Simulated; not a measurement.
A 32-atom cell of fcc Cu with an F atom off centre inside a Cu vacancy, charge 0, off equilibrium (a step of a relaxation). Computed with PBE, PAW (plane waves to 420 eV). 6×6×6 shifted k-points, no spin polarisation. The relaxation began from host sites. No random moves were made, so the site's symmetry is held. Other starts of this defect can end lower.

```
32
Lattice="7.260 0.000 0.000 0.000 7.260 0.000 0.000 0.000 7.260" Properties=species:S:1:pos:R:3 pbc="T T T"
Cu    -0.014     1.835     1.835
Cu     1.826     0.000     1.924
Cu     1.826     1.924     0.000
Cu    -0.020     0.000     3.630
Cu    -0.014     1.835     5.426
Cu     1.826     0.000     5.336
Cu     1.820     1.828     3.630
Cu    -0.020     3.630     0.000
Cu    -0.014     5.426     1.835
Cu     1.820     3.630     1.828
Cu     1.826     5.336     0.000
Cu     0.000     3.630     3.630
Cu    -0.014     5.426     5.426
Cu     1.820     3.630     5.432
Cu     1.820     5.432     3.630
Cu     3.709     0.000     0.000
Cu     3.647     1.811     1.811
Cu     5.471     0.000     1.806
Cu     5.471     1.806     0.000
Cu     3.644     0.000     3.630
Cu     3.647     1.811     5.449
Cu     5.471     0.000     5.454
Cu     5.447     1.813     3.630
Cu     3.644     3.630     0.000
Cu     3.647     5.449     1.811
Cu     5.447     3.630     1.813
Cu     5.471     5.454     0.000
Cu     3.642     3.630     3.630
Cu     3.647     5.449     5.449
Cu     5.447     3.630     5.447
Cu     5.447     5.447     3.630
F      1.087     0.000     0.000
```

### Question
Which atoms (counted from 1) feel the largest forces, and how much energy is released by the end of this relaxation?

### Answer

| atom | Fx | Fy | Fz | size (eV/Å) |
|---|---|---|---|---|
| F32 | -1.22 | 0.00 | 0.00 | 1.22 |
| Cu2 | 0.28 | 0.00 | 0.34 | 0.43 |
| Cu6 | 0.28 | 0.00 | -0.34 | 0.43 |
| Cu3 | 0.28 | 0.34 | 0.00 | 0.43 |
| Cu11 | 0.28 | -0.34 | 0.00 | 0.43 |
| Cu16 | 0.11 | 0.00 | 0.00 | 0.11 |
Relaxation lowers the energy by 0.38 eV.
